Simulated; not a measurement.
NH2 on the 1x1 (111) surface of fcc Ir, one in a 2x2 cell, started at the site 'hollow Ir-Ir-Ir over Ir at depth 4.4 Å'

The numbers are results of PBE (plane waves to 420 eV, PAW), not measurements.

Slab: 19 atoms, 6.6 Å thick at the start under the adsorbate (thin: gaps and levels are the slab's own); k 6x6x1, smearing 0.1 eV, dipole-corrected; 8 atoms held, the rest relaxed; symmetry of the start imposed (its mirror plane keeps NH2 from turning about the surface normal, so this may be a symmetry-held state, with a more stable bridge-bonded one out of reach); no spin, no spin-orbit, no U, no dispersion correction. At the end it is bonded to Ir. In PBE this state lies 0.03 eV over the lowest of the starts that converged ('hollow Ir-Ir-Ir over Ir at depth 2.2 Å').

```
Property                                                                                                                                                           Value
--------------------------------------------------------------------------------------  --------------------------------------------------------------------------------
adsorption energy against NH3(g) − ½ H2(g)                                                                                                                       0.58 eV
work function of the top face                                                                                                                                    3.57 eV
change of the work function                                                                                                                                     -1.92 eV
change of the step from the bottom to the top vacuum level, against the clean slab                                                                              -1.94 eV
energy released by relaxation                                                                                                                                    0.58 eV
height of the binding atom over the mean of the host atoms within 0.3 Å of the top one                                                                           1.791 Å
nearest host atoms of the binding atom                                                                                          Ir at 2.02 Å, Ir at 2.64 Å, Ir at 2.64 Å
largest move of a host atom                                                                                                                                       0.09 Å
caution                                                                                 the clean host was not checked against rearrangement in a larger or rattled cell
note                                                                                                     in the relaxation the adsorbate left its starting site by 0.5 Å
cost                                                                                                                              about 10 core-minutes (a rough figure)
```

A negative adsorption energy means that the adsorbate is more stable on the surface than in its reference.
